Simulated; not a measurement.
## AlAs, response to strain

The parent structure is AlAs in the zinc blende structure (space group F-43m, No. 216; a = 5.7281 Å). Axes: x, y, z lie along the cube axes.

Strains are applied to the cell and any free atomic positions relax; under biaxial strain the out-of-plane vector relaxes too.

Computed with PBE (PAW, scalar-relativistic without spin-orbit coupling), earlier PAW set.

| biaxial strain, plane normal [001], relaxed out of plane (%) | band gap (eV) |
|---|---|
| 0 | 1.50 |
| 0.38 | 1.47 |
| 1.21 | ? |
| 1.66 | 1.34 |

Q: Fit E_g = E₀ + Dε (ε in %) to the rows shown and predict the withheld row.

A: Least squares on the printed values gives E₀ = 1.50 eV, D = -97.7 meV per % of strain (largest residual 0.00 eV); this predicts 1.38 eV, and the run gives 1.38 eV, in agreement.

Whether these cells are dynamically stable was not tested.
